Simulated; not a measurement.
## TiCo2, response to strain

The reference is TiCo$_{2}$ in the cubic Laves (MgCu2 type) structure (space group Fd-3m, No. 227; non-magnetic).

```
TiCo2
1.0
    0.00000     3.27660     3.27660
    3.27660     0.00000     3.27660
    3.27660     3.27660     0.00000
Ti Co
2 4
Direct
  0.00000   0.00000   0.00000
  0.25000   0.25000   0.25000
  0.12500   0.62500   0.62500
  0.62500   0.62500   0.12500
  0.62500   0.12500   0.62500
  0.62500   0.62500   0.62500
```

Cartesian axes are those of the cell as printed.

Strains are applied to the cell and any free atomic positions relax; under biaxial strain the out-of-plane vector relaxes too.

Method: PBEsol (PAW, no SOC).

Candidates:
(a) biaxial strain −1.13 %, plane normal [001], relaxed out of plane
(b) biaxial strain −0.59 %, plane normal [111], relaxed out of plane
(c) uniaxial strain ε_zz = −5.61 %
(d) biaxial strain +0.78 %, plane normal [110], relaxed out of plane

Notes on the quantities. energy relative to the base: free energy F.

### Question
Order them by energy relative to the base, lowest first.

### Answer
(b) biaxial strain −0.59 %, plane normal [111], relaxed out of plane (+1.2 meV/atom), (d) biaxial strain +0.78 %, plane normal [110], relaxed out of plane (+1.9 meV/atom), (a) biaxial strain −1.13 %, plane normal [001], relaxed out of plane (+3.6 meV/atom), (c) uniaxial strain ε_zz = −5.61 % (+47 meV/atom)

A biaxial case was relaxed in a doubled cell and then solved in the primitive one. Without a gap, meshes like the base's 12×12×12 leave anisotropic stresses uncertain by several tenths of a GPa, and small strain energies with them. No phonon test of stability was made. Starting moments died away, wholly or in part, for the base; another magnetic solution may exist. All final runs are without spin polarisation.
